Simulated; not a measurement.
The starting structures come from a database of crystals and need not be the phases stable at ambient conditions.

Evanescent states of BaCdSbF (P4/nmm, not sure to be the ambient phase, 8 atoms a cell, 26.3 Å³ an atom) along the normal of (111)

The numbers are results of r2SCAN (plane waves, PAW), not measurements.

The gap is the functional's own. No spin-orbit coupling. Mid-gap values are interpolated on the energy grid.

Energies count from the valence-band top; κ is the least over a 6×4 mesh across the current.

```csv
E (eV),κ (1/Å),where
0.03,0.041,Γ
0.07,0.069,Γ
0.12,0.087,Γ
0.17,0.100,Γ
0.23,0.106,Γ
0.28,0.098,Γ
0.33,0.090,Γ
0.38,0.080,Γ
0.42,0.069,Γ
0.47,0.054,Γ
0.53,0.033,Γ
```

How thick must the barrier be to attenuate the transmission by 10^8 when the electrodes' Fermi level lies at 0.42 eV, and what attenuation does that film give at 0.47 eV?

d = 8 ln 10 / (2 × 0.069) = 133.5 Å. At 0.47 eV it gives 8 × 0.054/0.069 = 6.3 decades.
